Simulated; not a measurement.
A frame of ab initio MD of a melt of Si28O56 on silicon (001) on one leg of its quench (1848 K at the leg's start), 840 fs into this leg, kinetic temperature 1580 K, at a set volume with crystal atoms held. The leg lasts 0.8 ps and starts with fresh velocities, so the frame isn't in equilibrium. It is a model cell: composition and starting density were chosen by hand.

```
O14Si23
1.0
   10.94000     0.00000     0.00000
    0.00000    10.94000     0.00000
    0.00000     0.00000    22.70505
Si O
92 56
Direct
  0.12495   0.12495   0.01321
  0.37495   0.37495   0.01321
  0.12495   0.62495   0.01321
  0.37495   0.87495   0.01321
  0.62495   0.12495   0.01321
  0.87495   0.37495   0.01321
  0.62495   0.62495   0.01321
  0.87495   0.87495   0.01321
  0.00000   0.25000   0.07342
  0.25000   0.00000   0.07342
  0.00000   0.75000   0.07342
  0.25000   0.50000   0.07342
  0.50000   0.25000   0.07342
  0.75000   0.00000   0.07342
  0.50000   0.75000   0.07342
  0.75000   0.50000   0.07342
  0.12495   0.37495   0.13367
  0.37495   0.12495   0.13367
  0.12495   0.87495   0.13367
  0.37495   0.62495   0.13367
  0.62495   0.37495   0.13367
  0.87495   0.12495   0.13367
  0.62495   0.87495   0.13367
  0.87495   0.62495   0.13367
  0.00000   0.00000   0.19388
  0.25000   0.25000   0.19388
  0.00000   0.50000   0.19388
  0.25000   0.75000   0.19388
  0.50000   0.00000   0.19388
  0.75000   0.25000   0.19388
  0.50000   0.50000   0.19388
  0.75000   0.75000   0.19388
  0.12495   0.12495   0.25413
  0.37495   0.37495   0.25413
  0.12495   0.62495   0.25413
  0.37495   0.87495   0.25413
  0.62495   0.12495   0.25413
  0.87495   0.37495   0.25413
  0.62495   0.62495   0.25413
  0.87495   0.87495   0.25413
  0.00000   0.25000   0.31434
  0.25000   0.00000   0.31434
  0.00000   0.75000   0.31434
  0.25000   0.50000   0.31434
  0.50000   0.25000   0.31434
  0.75000   0.00000   0.31434
  0.50000   0.75000   0.31434
  0.75000   0.50000   0.31434
  0.12495   0.37495   0.37459
  0.37495   0.12495   0.37459
  0.12495   0.87495   0.37459
  0.37495   0.62495   0.37459
  0.62495   0.37495   0.37459
  0.87495   0.12495   0.37459
  0.62495   0.87495   0.37459
  0.87495   0.62495   0.37459
  0.00000   0.00000   0.43479
  0.25000   0.25000   0.43479
  0.00000   0.50000   0.43479
  0.25000   0.75000   0.43479
  0.50000   0.00000   0.43479
  0.75000   0.25000   0.43479
  0.50000   0.50000   0.43479
  0.75000   0.75000   0.43479
  0.92618   0.01128   0.86080
  0.19308   0.35878   0.81543
  0.54958   0.51444   0.92485
  0.40078   0.56434   0.80636
  0.52522   0.91145   0.93534
  0.77168   0.57695   0.69274
  0.01172   0.53866   0.76687
  0.31402   0.20651   0.71413
  0.97542   0.76741   0.93236
  0.47882   0.63335   0.70855
  0.59315   0.16109   0.48251
  0.20408   0.77443   0.80668
  0.45485   0.70977   0.51905
  0.64167   0.02761   0.84440
  0.74884   0.74171   0.95426
  0.40468   0.53563   0.57867
  0.82737   0.83840   0.66022
  0.14355   0.58734   0.54278
  0.01169   0.19230   0.88675
  0.92385   0.03316   0.71674
  0.54295   0.87215   0.63447
  0.44476   0.34736   0.50370
  0.08674   0.18424   0.63013
  0.46883   0.04905   0.73309
  0.96095   0.99559   0.56682
  0.75709   0.13655   0.60562
  0.98445   0.45545   0.63635
  0.72901   0.27348   0.91225
  0.09600   0.69385   0.94717
  0.83944   0.10080   0.66715
  0.06485   0.44282   0.81248
  0.07697   0.49935   0.50182
  0.64675   0.81806   0.91460
  0.85991   0.57200   0.75919
  0.77609   0.97623   0.86688
  0.99503   0.94357   0.50122
  0.24112   0.28497   0.75997
  0.87301   0.89202   0.72466
  0.85085   0.68001   0.91470
  0.57597   0.62841   0.46976
  0.46217   0.41049   0.56605
  0.87497   0.39541   0.43927
  0.69784   0.89140   0.63526
  0.80483   0.69154   0.65573
  0.50079   0.78792   0.68628
  0.42824   0.56482   0.65125
  0.08767   0.13253   0.94710
  0.46567   0.21335   0.72272
  0.65471   0.40428   0.91843
  0.04756   0.12292   0.57177
  0.58689   0.01539   0.97164
  0.00593   0.29744   0.62549
  0.59490   0.99701   0.77254
  0.63221   0.57339   0.71252
  0.33483   0.69310   0.82663
  0.99410   0.89487   0.89316
  0.88063   0.26601   0.90013
  0.81833   0.03672   0.55910
  0.10064   0.66673   0.77983
  0.23165   0.19873   0.64805
  0.66290   0.17483   0.86816
  0.05909   0.48855   0.70170
  0.04085   0.47030   0.00827
  0.82655   0.46182   0.64574
  0.49544   0.80229   0.57314
  0.33499   0.05850   0.75260
  0.30916   0.45418   0.82407
  0.63032   0.23806   0.11253
  0.37254   0.81020   0.48045
  0.26280   0.51817   0.57296
  0.72603   0.22439   0.98540
  0.17136   0.71066   0.51024
  0.30993   0.24889   0.99214
  0.95879   0.87916   0.61587
  0.94012   0.04967   0.78794
  0.04803   0.56082   0.59832
  0.49665   0.40161   0.06970
  0.04891   0.10089   0.69352
  0.30820   0.26963   0.50013
  0.51707   0.97591   0.87352
  0.43867   0.44218   0.95275
  0.12951   0.25959   0.86128
  0.49641   0.01692   0.65432
  0.51100   0.55628   0.85592
```

Computed with PBE, scalar-relativistic without spin-orbit coupling (plane waves to 420 eV, PAW). Sampling: the zone centre alone; Fermi-Dirac width 0.1 eV; no spin polarisation.

Question: Give the forces on the atoms.

Answer: 
```json
[
 {"atom": "Si1", "Fx": "1.02", "Fy": "1.24", "Fz": "2.25"},
 {"atom": "Si2", "Fx": "-1.81", "Fy": "1.78", "Fz": "-2.47"},
 {"atom": "Si3", "Fx": "-2.46", "Fy": "-2.44", "Fz": "0.47"},
 {"atom": "Si4", "Fx": "-0.02", "Fy": "-1.39", "Fz": "-0.33"},
 {"atom": "Si5", "Fx": "0.75", "Fy": "0.63", "Fz": "1.70"},
 {"atom": "Si6", "Fx": "2.77", "Fy": "1.73", "Fz": "0.56"},
 {"atom": "Si7", "Fx": "0.33", "Fy": "-0.33", "Fz": "-0.75"},
 {"atom": "Si8", "Fx": "0.45", "Fy": "-0.49", "Fz": "0.37"},
 {"atom": "Si9", "Fx": "-0.19", "Fy": "-0.16", "Fz": "-0.03"},
 {"atom": "Si10", "Fx": "0.36", "Fy": "-0.09", "Fz": "-0.77"},
 {"atom": "Si11", "Fx": "-0.42", "Fy": "0.03", "Fz": "0.49"},
 {"atom": "Si12", "Fx": "0.13", "Fy": "0.18", "Fz": "-0.50"},
 {"atom": "Si13", "Fx": "-0.75", "Fy": "-4.92", "Fz": "-0.99"},
 {"atom": "Si14", "Fx": "0.29", "Fy": "0.36", "Fz": "0.43"},
 {"atom": "Si15", "Fx": "-0.40", "Fy": "0.24", "Fz": "-0.39"},
 {"atom": "Si16", "Fx": "-0.13", "Fy": "0.14", "Fz": "0.13"},
 {"atom": "Si17", "Fx": "-0.08", "Fy": "0.08", "Fz": "-0.06"},
 {"atom": "Si18", "Fx": "-0.54", "Fy": "0.36", "Fz": "0.04"},
 {"atom": "Si19", "Fx": "-0.14", "Fy": "-0.17", "Fz": "-0.05"},
 {"atom": "Si20", "Fx": "-0.05", "Fy": "0.03", "Fz": "0.05"},
 {"atom": "Si21", "Fx": "2.83", "Fy": "5.64", "Fz": "3.02"},
 {"atom": "Si22", "Fx": "0.25", "Fy": "-0.25", "Fz": "0.08"},
 {"atom": "Si23", "Fx": "0.25", "Fy": "-0.14", "Fz": "-0.02"},
 {"atom": "Si24", "Fx": "0.30", "Fy": "-0.02", "Fz": "0.00"},
 {"atom": "Si25", "Fx": "0.03", "Fy": "0.15", "Fz": "-0.06"},
 {"atom": "Si26", "Fx": "-0.03", "Fy": "-0.02", "Fz": "0.09"},
 {"atom": "Si27", "Fx": "-0.13", "Fy": "-0.09", "Fz": "0.06"},
 {"atom": "Si28", "Fx": "0.11", "Fy": "0.06", "Fz": "-0.13"},
 {"atom": "Si29", "Fx": "0.06", "Fy": "-0.08", "Fz": "-0.07"},
 {"atom": "Si30", "Fx": "0.86", "Fy": "0.54", "Fz": "1.16"},
 {"atom": "Si31", "Fx": "-0.21", "Fy": "-0.14", "Fz": "0.13"},
 {"atom": "Si32", "Fx": "-0.04", "Fy": "0.00", "Fz": "0.01"},
 {"atom": "Si33", "Fx": "-0.14", "Fy": "-0.02", "Fz": "0.03"},
 {"atom": "Si34", "Fx": "0.00", "Fy": "0.09", "Fz": "-0.02"},
 {"atom": "Si35", "Fx": "0.01", "Fy": "-0.02", "Fz": "-0.08"},
 {"atom": "Si36", "Fx": "-0.19", "Fy": "-0.16", "Fz": "-0.09"},
 {"atom": "Si37", "Fx": "0.22", "Fy": "0.21", "Fz": "-0.04"},
 {"atom": "Si38", "Fx": "0.03", "Fy": "-0.29", "Fz": "0.16"},
 {"atom": "Si39", "Fx": "0.18", "Fy": "-0.11", "Fz": "0.03"},
 {"atom": "Si40", "Fx": "0.13", "Fy": "0.04", "Fz": "-0.02"},
 {"atom": "Si41", "Fx": "0.32", "Fy": "0.05", "Fz": "0.20"},
 {"atom": "Si42", "Fx": "0.18", "Fy": "0.09", "Fz": "0.01"},
 {"atom": "Si43", "Fx": "-0.06", "Fy": "-0.16", "Fz": "0.02"},
 {"atom": "Si44", "Fx": "0.00", "Fy": "-0.11", "Fz": "-0.05"},
 {"atom": "Si45", "Fx": "-0.15", "Fy": "-0.05", "Fz": "0.10"},
 {"atom": "Si46", "Fx": "-0.11", "Fy": "-0.16", "Fz": "0.09"},
 {"atom": "Si47", "Fx": "-0.04", "Fy": "0.44", "Fz": "0.05"},
 {"atom": "Si48", "Fx": "0.34", "Fy": "-0.20", "Fz": "-0.01"},
 {"atom": "Si49", "Fx": "0.33", "Fy": "0.34", "Fz": "0.31"},
 {"atom": "Si50", "Fx": "-0.12", "Fy": "0.12", "Fz": "0.40"},
 {"atom": "Si51", "Fx": "-0.26", "Fy": "0.34", "Fz": "0.51"},
 {"atom": "Si52", "Fx": "-0.70", "Fy": "-1.00", "Fz": "-0.14"},
 {"atom": "Si53", "Fx": "0.12", "Fy": "0.14", "Fz": "0.02"},
 {"atom": "Si54", "Fx": "-0.25", "Fy": "-0.03", "Fz": "0.64"},
 {"atom": "Si55", "Fx": "0.24", "Fy": "-0.25", "Fz": "0.01"},
 {"atom": "Si56", "Fx": "-0.29", "Fy": "0.58", "Fz": "0.11"},
 {"atom": "Si57", "Fx": "1.03", "Fy": "0.20", "Fz": "-1.16"},
 {"atom": "Si58", "Fx": "-0.92", "Fy": "-1.23", "Fz": "-1.75"},
 {"atom": "Si59", "Fx": "-1.45", "Fy": "-3.40", "Fz": "0.97"},
 {"atom": "Si60", "Fx": "0.54", "Fy": "0.22", "Fz": "3.06"},
 {"atom": "Si61", "Fx": "0.40", "Fy": "0.59", "Fz": "-0.22"},
 {"atom": "Si62", "Fx": "2.16", "Fy": "1.90", "Fz": "-0.90"},
 {"atom": "Si63", "Fx": "0.38", "Fy": "1.24", "Fz": "-0.28"},
 {"atom": "Si64", "Fx": "-0.21", "Fy": "0.14", "Fz": "0.58"},
 {"atom": "Si65", "Fx": "-0.92", "Fy": "-0.42", "Fz": "-2.48"},
 {"atom": "Si66", "Fx": "-1.69", "Fy": "1.47", "Fz": "0.68"},
 {"atom": "Si67", "Fx": "1.08", "Fy": "-0.02", "Fz": "-0.71"},
 {"atom": "Si68", "Fx": "0.49", "Fy": "1.67", "Fz": "1.57"},
 {"atom": "Si69", "Fx": "-0.12", "Fy": "-3.40", "Fz": "0.75"},
 {"atom": "Si70", "Fx": "2.15", "Fy": "-3.74", "Fz": "2.13"},
 {"atom": "Si71", "Fx": "-0.05", "Fy": "2.87", "Fz": "-2.74"},
 {"atom": "Si72", "Fx": "0.18", "Fy": "-2.80", "Fz": "-0.97"},
 {"atom": "Si73", "Fx": "-2.07", "Fy": "2.41", "Fz": "0.02"},
 {"atom": "Si74", "Fx": "3.55", "Fy": "0.13", "Fz": "-0.66"},
 {"atom": "Si75", "Fx": "-1.13", "Fy": "1.06", "Fz": "0.54"},
 {"atom": "Si76", "Fx": "-0.33", "Fy": "-1.67", "Fz": "-0.23"},
 {"atom": "Si77", "Fx": "1.63", "Fy": "-0.34", "Fz": "-0.24"},
 {"atom": "Si78", "Fx": "0.42", "Fy": "1.38", "Fz": "-1.05"},
 {"atom": "Si79", "Fx": "-2.65", "Fy": "1.63", "Fz": "2.51"},
 {"atom": "Si80", "Fx": "-0.57", "Fy": "4.53", "Fz": "2.54"},
 {"atom": "Si81", "Fx": "1.28", "Fy": "0.12", "Fz": "-1.69"},
 {"atom": "Si82", "Fx": "0.62", "Fy": "-0.53", "Fz": "3.42"},
 {"atom": "Si83", "Fx": "-0.39", "Fy": "-1.22", "Fz": "2.43"},
 {"atom": "Si84", "Fx": "1.32", "Fy": "1.11", "Fz": "0.83"},
 {"atom": "Si85", "Fx": "1.41", "Fy": "2.25", "Fz": "-1.13"},
 {"atom": "Si86", "Fx": "0.22", "Fy": "-3.34", "Fz": "-2.39"},
 {"atom": "Si87", "Fx": "2.31", "Fy": "-2.08", "Fz": "5.72"},
 {"atom": "Si88", "Fx": "5.99", "Fy": "1.42", "Fz": "-3.07"},
 {"atom": "Si89", "Fx": "-0.21", "Fy": "-1.15", "Fz": "-0.46"},
 {"atom": "Si90", "Fx": "-0.54", "Fy": "0.07", "Fz": "0.80"},
 {"atom": "Si91", "Fx": "-0.58", "Fy": "-1.32", "Fz": "2.93"},
 {"atom": "Si92", "Fx": "-0.07", "Fy": "-0.14", "Fz": "1.09"},
 {"atom": "O93", "Fx": "1.30", "Fy": "-0.83", "Fz": "-0.37"},
 {"atom": "O94", "Fx": "-1.88", "Fy": "0.27", "Fz": "-0.11"},
 {"atom": "O95", "Fx": "0.65", "Fy": "-1.19", "Fz": "0.76"},
 {"atom": "O96", "Fx": "-2.84", "Fy": "-2.78", "Fz": "-5.78"},
 {"atom": "O97", "Fx": "-1.47", "Fy": "-0.40", "Fz": "1.11"},
 {"atom": "O98", "Fx": "0.68", "Fy": "-0.52", "Fz": "-1.14"},
 {"atom": "O99", "Fx": "0.40", "Fy": "0.33", "Fz": "-0.89"},
 {"atom": "O100", "Fx": "0.21", "Fy": "-0.13", "Fz": "0.33"},
 {"atom": "O101", "Fx": "-0.92", "Fy": "0.25", "Fz": "-0.40"},
 {"atom": "O102", "Fx": "-0.47", "Fy": "-1.01", "Fz": "-1.84"},
 {"atom": "O103", "Fx": "3.11", "Fy": "-0.58", "Fz": "-1.68"},
 {"atom": "O104", "Fx": "-1.41", "Fy": "0.64", "Fz": "0.98"},
 {"atom": "O105", "Fx": "2.30", "Fy": "-2.80", "Fz": "1.13"},
 {"atom": "O106", "Fx": "0.14", "Fy": "-0.05", "Fz": "0.40"},
 {"atom": "O107", "Fx": "-1.17", "Fy": "-0.18", "Fz": "-0.15"},
 {"atom": "O108", "Fx": "1.21", "Fy": "2.91", "Fz": "-0.89"},
 {"atom": "O109", "Fx": "-1.32", "Fy": "-3.78", "Fz": "3.35"},
 {"atom": "O110", "Fx": "-0.59", "Fy": "-0.29", "Fz": "-1.32"},
 {"atom": "O111", "Fx": "-0.97", "Fy": "0.37", "Fz": "-1.85"},
 {"atom": "O112", "Fx": "-0.34", "Fy": "-0.40", "Fz": "-1.11"},
 {"atom": "O113", "Fx": "1.44", "Fy": "-0.89", "Fz": "-1.08"},
 {"atom": "O114", "Fx": "-0.55", "Fy": "-4.16", "Fz": "-2.36"},
 {"atom": "O115", "Fx": "0.96", "Fy": "1.77", "Fz": "0.79"},
 {"atom": "O116", "Fx": "-2.06", "Fy": "7.08", "Fz": "0.19"},
 {"atom": "O117", "Fx": "-0.79", "Fy": "1.80", "Fz": "0.03"},
 {"atom": "O118", "Fx": "-2.18", "Fy": "0.61", "Fz": "0.13"},
 {"atom": "O119", "Fx": "-1.55", "Fy": "0.86", "Fz": "-0.94"},
 {"atom": "O120", "Fx": "0.38", "Fy": "-0.92", "Fz": "-1.19"},
 {"atom": "O121", "Fx": "-0.11", "Fy": "0.89", "Fz": "-0.31"},
 {"atom": "O122", "Fx": "0.09", "Fy": "0.86", "Fz": "-0.19"},
 {"atom": "O123", "Fx": "-0.16", "Fy": "0.09", "Fz": "0.46"},
 {"atom": "O124", "Fx": "2.23", "Fy": "0.59", "Fz": "1.67"},
 {"atom": "O125", "Fx": "-0.62", "Fy": "-0.06", "Fz": "-0.58"},
 {"atom": "O126", "Fx": "-1.40", "Fy": "-0.68", "Fz": "-0.84"},
 {"atom": "O127", "Fx": "-0.50", "Fy": "1.48", "Fz": "-0.05"},
 {"atom": "O128", "Fx": "1.43", "Fy": "1.14", "Fz": "1.12"},
 {"atom": "O129", "Fx": "1.16", "Fy": "1.04", "Fz": "0.56"},
 {"atom": "O130", "Fx": "-4.29", "Fy": "-0.40", "Fz": "0.02"},
 {"atom": "O131", "Fx": "-1.01", "Fy": "-1.23", "Fz": "0.10"},
 {"atom": "O132", "Fx": "-1.02", "Fy": "-2.86", "Fz": "-1.46"},
 {"atom": "O133", "Fx": "-0.64", "Fy": "-1.16", "Fz": "-1.24"},
 {"atom": "O134", "Fx": "-1.97", "Fy": "0.32", "Fz": "-0.69"},
 {"atom": "O135", "Fx": "-0.15", "Fy": "0.07", "Fz": "-2.05"},
 {"atom": "O136", "Fx": "1.02", "Fy": "1.82", "Fz": "-2.32"},
 {"atom": "O137", "Fx": "0.14", "Fy": "0.19", "Fz": "0.96"},
 {"atom": "O138", "Fx": "-1.58", "Fy": "0.74", "Fz": "0.16"},
 {"atom": "O139", "Fx": "-0.14", "Fy": "0.35", "Fz": "1.32"},
 {"atom": "O140", "Fx": "-0.64", "Fy": "0.97", "Fz": "0.08"},
 {"atom": "O141", "Fx": "-0.44", "Fy": "-1.04", "Fz": "-0.96"},
 {"atom": "O142", "Fx": "0.88", "Fy": "-0.20", "Fz": "-1.24"},
 {"atom": "O143", "Fx": "0.90", "Fy": "1.34", "Fz": "0.97"},
 {"atom": "O144", "Fx": "-1.27", "Fy": "0.85", "Fz": "-2.02"},
 {"atom": "O145", "Fx": "-2.66", "Fy": "-1.56", "Fz": "1.92"},
 {"atom": "O146", "Fx": "1.47", "Fy": "0.72", "Fz": "-0.84"},
 {"atom": "O147", "Fx": "-0.16", "Fy": "-1.92", "Fz": "1.81"},
 {"atom": "O148", "Fx": "0.79", "Fy": "-0.27", "Fz": "0.47"}
]
```
(forces in eV/Å)
